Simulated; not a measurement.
A bare W wire along [100], 37 atoms a period, relaxed period 3.134 Å, atoms relaxed at each strain.

| strain | energy (meV a period) | axial force (nN) |
|---|---|---|
| -0.015 | +132.1 | -9.19 |
| +0.015 | +127.3 | +8.56 |

The numbers are results of PBE (plane waves to 420 eV, PAW), not measurements. Mesh 1×1×20. No spin polarisation, so a magnetic state wasn't tested. It repeats along c; a and b span vacuum. An idealised model, cut from the bulk lattice. Symmetry and one short period hold its shape; lower forms weren't sought. Values not marked SOC lack spin–orbit coupling. Buckling under compression is shut out by symmetry and the short period. Energies are free energies at a Fermi–Dirac width of 0.05 eV, from the unstrained cell.

Largest distance between nuclei across the axis 13.9 Å.

**Question.** Work out the axial stiffness dF/dε in two ways, and what it means for a modulus.

**Answer.** From the forces: (+8.56 − (-9.19))/0.030 = 592 nN. From the energies: (E₊ + E₋)/(ε² c) = 0.2594 eV/(0.015² × 3.134 Å) = 367.9 eV/Å = 589 nN. The two agree to within 1 %. A modulus needs an area, which is a convention at this size: a disc as wide as the nuclei (13.9 Å) gives 390 GPa, one 2.5 Å wider 280 GPa.
